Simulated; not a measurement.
Take AgCl in the rock salt structure (space group Fm-3m, No. 225; a = 5.6115 Å) as the base. Axes: x, y, z lie along the cube axes.

Level of theory: PBE (PAW, no spin-orbit coupling).

Perturbation: the cell is stretched by 2.00 % along z with no lateral relaxation, atoms relaxed at fixed cell.

Predict the stress tensor and what it implies for the stiffness.

Stress of the strained cell less that of the base (GPa, compression positive):
```
  -0.69    0.00    0.00
   0.00   -0.69    0.00
   0.00    0.00   -0.90
```

Then −Δσ_ii/ε with ε = 0.0200 gives secant stiffness values (nonlinear terms included at this strain): C33 ≈ 45 GPa, C13 ≈ 34 GPa and C23 ≈ 34 GPa.

No phonon test of stability was made.
